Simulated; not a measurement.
**1T (CdI2-type) MgBr₂**

The numbers are results of rVV10 (PAW), not measurements.

Numerical settings: plane-wave cutoff 500 eV, scalar-relativistic PAW data made under PBE.

Cell (relaxed at this level):

```cif
data_Br2Mg
_chemical_formula_sum 'Mg1 Br2'
_space_group_name_H-M_alt 'P-3m1'
_space_group_IT_number 164
_space_group_name_Hall '-P 3 2"'
_cell_length_a 3.87044
_cell_length_b 3.87044
_cell_length_c 6.22260
_cell_angle_alpha 90.000
_cell_angle_beta 90.000
_cell_angle_gamma 120.000
loop_
_atom_site_label
_atom_site_type_symbol
_atom_site_symmetry_multiplicity
_atom_site_Wyckoff_symbol
_atom_site_fract_x
_atom_site_fract_y
_atom_site_fract_z
_atom_site_occupancy
Mg1 Mg 1 a 0.00000 0.00000 0.00000 1
Br1 Br 2 d 0.33333 0.66667 0.24398 1
```

```
Quantity                            Result
---------------------------  -------------
equilibrium volume per atom  26.91 Å³/atom
lattice parameter a                3.870 Å
lattice parameter c                6.223 Å
```

Static lattice: no zero-point or thermal effects.

The result took around 70 core-seconds (rough).
